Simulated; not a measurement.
```
LiF
1.0
    0.00000     2.00387     2.00387
    2.00387     0.00000     2.00387
    2.00387     2.00387     0.00000
F Li
1 1
Direct
  0.00000   0.00000   0.00000
  0.50000   0.50000   0.50000
```

The cell is fixed at its relaxed static size. Melting and transitions to other phases are not modelled. An odd repeat of the supercell leaves out some zone-boundary points, where instabilities often lie.

### Question
Estimate each atom's mean-square displacement (sum over three axes) at 600 K from path-integral sampling on the energy surface fitted in the stochastic self-consistent harmonic approximation in a 3×3×3 supercell, PBEsol functional, plane-wave PAW.

### Answer
F1 0.038 Å², Li2 0.055 Å². Waves longer than the supercell are missing, so the values are low for an infinite crystal. Over all wave vectors of the supercell the softest harmonic mode is 174 cm⁻¹ at q = (0.00, 0.00, 0.33); the softest of the Hessian is 173 cm⁻¹ at q = (0.00, 0.00, 0.33) at 300 K (error under 1; the run's verdict: stable), 171 cm⁻¹ at q = (0.00, 0.00, 0.33) at 600 K (error under 1; the run's verdict: stable).

The PAW data sets were generated under PBE and serve the other functionals too.
